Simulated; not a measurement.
Given:

```
Si
1.0
    0.00000     2.71500     2.71500
    2.71500     0.00000     2.71500
    2.71500     2.71500     0.00000
Si
2
Direct
  0.00000   0.00000   0.00000
  0.25000   0.25000   0.25000
```

Level of theory: PBEsol, finite-displacement electron-phonon coupling, linearised Boltzmann equation (plane waves, PAW, scalar-relativistic). Condition of this run: measured lattice constant, not relaxed. How the cell was made: cell at a tabulated measured lattice constant.

**Question.** Predict the intrinsic electron mobility at 300 K.

**Answer.** 1480 cm²/(V·s).

Scattering by harmonic phonons alone: no impurities, screening or carrier-carrier scattering, bands fixed at 0 K. On a fine mesh of half the divisions the value is 1495 cm²/(V·s). The mesh was bound by memory.
